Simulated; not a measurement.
Start from PbTiO₃ in the cubic perovskite structure (space group Pm-3m, No. 221).

```
CELL_PARAMETERS angstrom
      3.93551     0.00000     0.00000
      0.00000     3.93551     0.00000
      0.00000     0.00000     3.93551
ATOMIC_POSITIONS crystal
  Pb 0.00000 0.00000 0.00000
  Ti 0.50000 0.50000 0.50000
  O  0.00000 0.50000 0.50000
  O  0.50000 0.50000 0.00000
  O  0.50000 0.00000 0.50000
```

Levels (PAW, earlier PAW set): r2SCAN (500 eV, without spin-orbit coupling); HSE06 (420 eV, no spin-orbit coupling).

Its gap is 1.93 eV with r2SCAN and 2.74 eV with HSE06.

Modification: cell and atoms relaxed at a pressure of 18 GPa.

With r2SCAN the gap becomes 1.80 eV.

Task: If the HSE06 correction stayed the same, what would the HSE06 gap be, and what does the HSE06 run give?

Result: A rigid correction of +0.81 eV gives 2.61 eV. The HSE06 run gives 2.60 eV, so the two effects roughly add.

Single points use the geometry relaxed with r2SCAN. The hybrid gap comes from the SCF mesh plus the semilocal run's edge points and a few special points and is an upper bound. Spin-orbit coupling, missing from the scalar runs, can matter with Pb. Load acts through the strain it causes; cell and atoms are relaxed under it. No phonon test of stability was made. Competing high-pressure phases were not computed. The final runs are not spin-polarised. Many cubic perovskites are stable only at high temperature; tilts and polar distortions were not tested. This is not the structure that PbTiO3 has at room temperature and ambient pressure.
